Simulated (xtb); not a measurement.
xtb 6.7.1, GFN2-xTB: Ni(F)(acac)(tmeda) (CC1=CC(C)=[O]->[Ni]2([F])([O]1)<-[N](C)(C)CC[N]->2(C)C), charge 0, multiplicity 3, 40 atoms. The geometry is a generated start, not checked to be a minimum at this level.

- method: GFN2-xTB
- --acc: 1 (default)
- --etemp (K): 300 (default)
- detailed input (--input): none: ANC optimiser, Lindh (1995) Hessian, microcycle=20, maxdispl=1.0, hlow=0.01 (default)
- basis functions: 97
- valence electrons: 106

Charge 0 and multiplicity 3 are set for this test and not shown to be the ground state. GFN-xTB has no spin term: --uhf 2 sets the occupations alone.

The structure is relaxed from this start with --opt LEVEL for the levels crude, sloppy, loose, lax, normal, tight, vtight, extreme, once each. Up to the end of the extreme run atoms move by at most 0.96 Å along an axis.

Question: Choose the cheapest level whose final energy lies within 5 meV of that of extreme.

Answer: normal: 37 cycles against 60, ending 0.50 meV above.

| level | cycles | energy above the extreme run (meV) | gradient norm (eV/Å) |
|---|---|---|---|
| crude | 1 | 26 | 0.12 |
| sloppy | 1 | 26 | 0.12 |
| loose | 1 | 26 | 0.12 |
| lax | 1 | 26 | 0.12 |
| normal | 37 | 0.50 | 0.019 |
| tight | 44 | 0.16 | 0.0056 |
| vtight | 58 | under 0.01 | 0.0032 |
| extreme | 60 | — | 0.0012 |
